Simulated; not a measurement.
CdTe under load (space group Imm2): band-edge transport data

```
CdTe
1.0
   -0.07797     3.20318     3.37690
    3.20318    -0.07797     3.37690
    3.12521     3.12521     0.00000
Cd Te
1 1
Direct
  0.99522   0.99522   0.00478
  0.25478   0.25478   0.24522
```

Computed with r2SCAN with spin-orbit coupling, rigid bands (plane waves, PAW). Condition of this run: uniaxial stress along [110] of 2 GPa (compression positive) (the target of the relaxation). How the cell was made: cell and atoms relaxed with r2SCAN, then loaded as said.

```
Property                                                                                                                                                             Result
---------------------------------------------------------------------------------------------------------------------------------------  ----------------------------------
band gap                                                                                                                                                            0.80 eV
electron conductivity mass (300 K, dilute)                                                                                               0.095 (x), 0.095 (y), 0.098 (z) mₑ
hole conductivity mass (300 K, dilute)                                                                                                      0.25 (x), 0.25 (y), 0.56 (z) mₑ
effective density of states N_c (300 K)                                                                                                                         6.9e17 cm⁻³
effective density of states N_v (300 K)                                                                                                                         4.9e18 cm⁻³
density-of-states mass, electrons                                                                                                                                  0.091 mₑ
density-of-states mass, holes                                                                                                                                       0.34 mₑ
Seebeck coefficient, n-type 1e19 cm⁻³, 300 K                                                                                                                       -62 μV/K
Seebeck coefficient, p-type 1e19 cm⁻³, 300 K                                                                                                                       191 μV/K
best p-type power factor at 300 K for τ = 10 fs (best axis; densities from 1e16 to 1e21 cm⁻³ tried, whether or not they can be reached)         5.3 μW/(cm·K²) at 3e20 cm⁻³
```

Rigid bands; masses and Seebeck coefficients take one relaxation time τ for all states and one kind of carrier; polarons and phonon drag are left out. The masses along x, y and z (the cubic axes) come from the diagonal terms of the conductivity tensor. Equal values along x and y don't mean isotropy in that plane: under this load the principal axes there are [110] and [1-10], and holes conduct far better along [110].
